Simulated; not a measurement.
Base system: MoTe2 in the 2H-MoS2 type structure (space group P6_3/mmc, No. 194; a = 3.434 Å, c = 13.330 Å; layered, stacked along the Cartesian z axis).

Modification: a hydrostatic pressure of 3 GPa.

Levels (PAW): PBEsol-D3(BJ) (420 eV, spin-orbit coupling left out); r2SCAN (500 eV, no SOC).

The geometry is relaxed with PBEsol-D3(BJ).

| Property | Result |
|---|---|
| PBEsol-D3(BJ) lowest conduction level above the VBM at special points | K 0.20 eV; H 0.88 eV; M 1.11 eV; L 1.16 eV |
| PBEsol-D3(BJ) smallest direct gap | 0.59 eV |
| PBEsol-D3(BJ) gap character | indirect, K–Γ (88 % along) → K–Γ (44 % along) |

### Question
What does r2SCAN give at this geometry for the lowest conduction level above the VBM at special points, smallest direct gap and gap character?

### Answer
The lowest conduction level above the VBM at special points goes from K 0.20 eV; H 0.88 eV; M 1.11 eV; L 1.16 eV to K 0.40 eV; H 1.04 eV; M 1.28 eV; L 1.31 eV; the smallest direct gap goes up by 0.14 eV to 0.73 eV; the gap character remains indirect, K–Γ (88 % along) → K–Γ (44 % along).

Single points use the geometry relaxed with PBEsol-D3(BJ). Their cutoffs differ, which shifts pressures a little. Spin-orbit coupling, missing from the scalar runs, can matter with Te. Load acts through the strain it causes; cell and atoms are relaxed under it. Whether these cells are dynamically stable was not tested. The program warned that a D3 coordination switch lies within reach, so dispersion energies are less smooth here. The zero or small gap of MoTe2 under pressure 3 GPa can change with the level of theory.
